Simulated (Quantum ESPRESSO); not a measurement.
A self-consistent single point of the (001) slab of Hf (cut from a parent of space group no. 194; 4 atoms in the cell) with Quantum ESPRESSO.

Computed with PBE, SSSP 1.1.2 efficiency (PBE) pseudopotentials (plane waves; Quantum ESPRESSO 7.5).

The change in words: vacuum of 17.6 angstrom (first run: 14 Å); assume_isolated: default → 2D. Reference geometry:
```
CELL_PARAMETERS angstrom
      3.20595     0.00000     0.00000
     -1.60298     2.77643     0.00000
      0.00000     0.00000    21.61289
ATOMIC_POSITIONS crystal
  Hf 0.66667 0.33333 0.32388
  Hf 0.33333 0.66667 0.44129
  Hf 0.66667 0.33333 0.55870
  Hf 0.33333 0.66667 0.67612
```

Reference input (self-consistent single point, DFT, PBE, plane waves, SSSP 1.1.2 efficiency (PBE) pseudopotentials): ecutwfc = 60 Ry; occupations = smearing; smearing = fermi-dirac; degauss = 0.0073499 Ry; potentials = {Hf: Hf-sp.oncvpsp.upf}; K_POINTS = automatic 6 6 1 0 0 0; conv_thr = 1e-11 Ry; mixing_beta = 0.3. This run's input differs from it in these lines:

```diff
@@ -11,3 +11,3 @@
     celldm(1) = 6.0583673129
-    celldm(3) = 6.741494582763
+    celldm(3) = 7.868421419803
     nat = 4
@@ -18,2 +18,3 @@
     degauss = 0.0073499
+    assume_isolated = '2D'
 /
@@ -26,6 +27,6 @@
 ATOMIC_POSITIONS crystal
-Hf    0.6666666667    0.3333333333    0.3238810000
-Hf    0.3333333333    0.6666666667    0.4412920000
-Hf    0.6666666667    0.3333333333    0.5587030000
-Hf    0.3333333333    0.6666666667    0.6761190000
+Hf    0.6666666667    0.3333333333   -0.1508950000
+Hf    0.3333333333    0.6666666667   -0.0503000000
+Hf    0.6666666667    0.3333333333    0.0502950000
+Hf    0.3333333333    0.6666666667    0.1508950000
 K_POINTS automatic
```

Output (repeated stretches shortened):

```
     Self-consistent Calculation

     iteration #  1     ecut=    60.00 Ry     beta= 0.30

     negative rho (up, down):  4.836E-08 0.000E+00

     total energy              =    -449.93195784 Ry
     estimated scf accuracy    <       2.78925791 Ry

     iteration #  2     ecut=    60.00 Ry     beta= 0.30

     negative rho (up, down):  2.887E-08 0.000E+00

     total energy              =    -449.42348436 Ry
     estimated scf accuracy    <      57.59522900 Ry

     iteration #  3     ecut=    60.00 Ry     beta= 0.30

     negative rho (up, down):  7.412E-08 0.000E+00

     total energy              =    -451.26007484 Ry
     estimated scf accuracy    <       2.42104532 Ry

   [... 19 blocks of this kind left out ...]

     iteration # 23     ecut=    60.00 Ry     beta= 0.30

     total energy              =    -451.17198645 Ry
     estimated scf accuracy    <          3.4E-10 Ry

     iteration # 24     ecut=    60.00 Ry     beta= 0.30
     End of self-consistent calculation

     the Fermi energy is    -4.0783 ev

!    total energy              =    -451.17198645 Ry
     estimated scf accuracy    <          3.9E-12 Ry
     smearing contrib. (-TS)   =      -0.01680229 Ry
     internal energy E=F+TS    =    -451.15518416 Ry

     convergence has been achieved in  24 iterations

     Forces acting on atoms (cartesian axes, Ry/au):

     atom    1 type  1   force =     0.00000000    0.00000000    0.02372766
     atom    2 type  1   force =     0.00000000    0.00000000   -0.03046049
     atom    3 type  1   force =     0.00000000    0.00000000    0.03046049
     atom    4 type  1   force =    -0.00000000   -0.00000000   -0.02372766

     Total force =     0.054605     Total SCF correction =     0.000013

          total   stress  (Ry/bohr**3)                   (kbar)     P=      -15.65
  -0.00011277   0.00000000   0.00000000          -16.59        0.00        0.00
   0.00000000  -0.00011277   0.00000000            0.00      -16.59        0.00
   0.00000000   0.00000000  -0.00009371            0.00        0.00      -13.79

   JOB DONE.
```

The run converged in 24 iterations. Against the reference run the free energy goes up by 7.8 meV/atom and the largest force moves little (0.789 to 0.783 eV/Å). For a symmetric, non-polar slab the energy shift is most likely an artefact of cell height, not a gain in accuracy: the 2D cutoff needs a cell at least twice as high as the electron density, tails included, and this one is marginal. A taller cell would test it. The full log also holds: “c_bands:  3 eigenvalues not converged”.

The starting cell has typed, rounded lattice constants, without a prior relaxation at this level. The slab is cut from that crystal, and its faces are unrelaxed. Its lattice was rescaled by up to half a per cent. Spin-orbit coupling is off.

Cost on one core of a shared machine: roughly 80 s.
